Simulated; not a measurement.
## Computed paths: Zn-vacancy pair in hcp Ru, neutral cell

System: Zn-vacancy pair (Zn on one host Ru site, one Ru site vacant) in hcp Ru (neutral cell). Calculation: PBE, PAW (plane waves to 420 eV).

36-site cell at the relaxed PBE lattice, a 2×2×2 k-point mesh shifted by half a step along c, smearing 0.10 eV, spin-restricted, no finite-size correction. Static, classical nuclei. Forms of the defect that were not tried may lie lower.

Barriers and site energies: single points on a 4×4×4 k-point mesh shifted by half a step along c at the geometries from the 2×2×2 mesh. The energy difference between the two sites depends strongly on the mesh (0.21 eV on 2×2×2, 0.11 eV on 4×4×4), so its size is uncertain.

| Route | Start site over the lowest site run (eV) | Hop (Å) | Forward barrier (eV) | Backward barrier (eV) | Neighbours at the start | Neighbours at the saddle | Saddle order | Forward, on the band's own sampling (eV) |
|---|---|---|---|---|---|---|---|---|
| direct exchange of Zn with the vacancy (Zn-vacancy distance between ideal sites 2.66 Å throughout) | 0.00 | 2.49 | 0.83 | 0.83 | 2 Ru at 2.65, 3 Ru at 2.71, 4 Ru at 2.75, 2 Ru at 2.79 Å | 4 Ru at 2.47, 4 Ru at 3.03 Å | not checked, on a symmetry element | 0.81 |
| direct exchange of Zn with the vacancy (Zn-vacancy distance between ideal sites 2.72 Å throughout) | 0.11 | 2.59 | 0.79 | 0.79 | 2 Ru at 2.67, 4 Ru at 2.69, Ru at 2.74, Ru at 2.75, 2 Ru at 2.77, Ru at 2.82 Å | Ru at 2.44, 2 Ru at 2.47, Ru at 2.60, 4 Ru at 2.89 Å | not checked, on a symmetry element | 0.77 |

Paths come from CI-NEB runs. Of the routes that converged and passed our checks, the lowest saddle point lies 0.83 eV above the lowest of the sites run (direct exchange of Zn with the vacancy (Zn-vacancy distance between ideal sites 2.66 Å throughout)); other sites, such as split forms, and other routes may lie lower. A band can be held on a symmetry element, so unchecked saddle points there may be too high.
